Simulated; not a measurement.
Base system: Ag in the fcc (Cu type) structure (space group Fm-3m, No. 225; a = 4.054 Å).

Now apply this change: every Ag is replaced by H; the structure is relaxed again.

Levels (PAW): PBEsol (420 eV, no spin-orbit coupling); r2SCAN (500 eV, without spin-orbit coupling).

The geometry is relaxed with PBEsol.

```
Property          Result
---------------  -------
PBEsol pressure  0.0 GPa
```

Predict the pressure from r2SCAN.

The pressure goes from zero to 0.3 GPa.

Single points use the geometry relaxed with PBEsol. Their cutoffs differ, which shifts pressures a little. No phonon test of stability was made.
